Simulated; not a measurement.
Take Ca in the fcc (Cu type) structure (space group Fm-3m, No. 225; a = 5.456 Å; relaxed with 0.1 eV smearing) as the base. Axes: x, y, z lie along the cube axes.

Method: PBEsol (PAW; 420 eV plane waves; no spin-orbit coupling).

The change: every lattice vector is stretched by 3.00 %, atoms relaxed at fixed cell.

Q: Predict the stress tensor and what it implies for the stiffness.

A: Stress of the strained cell less that of the base (GPa, compression positive):
```
   -1.4     0.0     0.0
    0.0    -1.4     0.0
    0.0     0.0    -1.4
```

Then B = −ΔP/(ΔV/V₀) with ΔV/V₀ = 0.0927 gives secant stiffness values (nonlinear terms included at this strain): B ≈ 15 GPa.

As a check, the harmonic strain energy −½ V₀ Δσ:ε is 16 meV/atom; the computed energy rise is 17 meV/atom.

Whether these cells are dynamically stable was not tested.
